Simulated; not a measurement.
Input:

```xyz
3
Lattice="3.8604 0.0000 0.0000 -1.9302 3.3432 0.0000 0.0000 0.0000 18.9820" Properties=species:S:1:pos:R:3 pbc="T T T"
Pt     0.0000     0.0000     9.4910
Se     0.0000     2.2288    10.7384
Se     1.9302     1.1144     8.2436
```

All values below come from PBE, rigid bands (plane waves, PAW, scalar-relativistic). Condition of this run: biaxial strain +3 %. Geometry: cell and atoms relaxed with PBE, then loaded as said.

Task: Predict the electron conductivity mass (n e² τ/σ) at 300 K, by direction if it differs.

Result: 0.34 mₑ, the same in all directions in the plane of the layer.

Task: And the band gap?

Result: 1.15 eV at this level; semilocal functionals usually fall short of the measured gap.

Rigid bands, one relaxation time for all states, no polarons. Spin-orbit coupling is left out; where it splits the top of the valence band it changes the hole mass and lowers the gap.

Model free-standing layer, not matched to a measured one here: monolayer PtSe2.
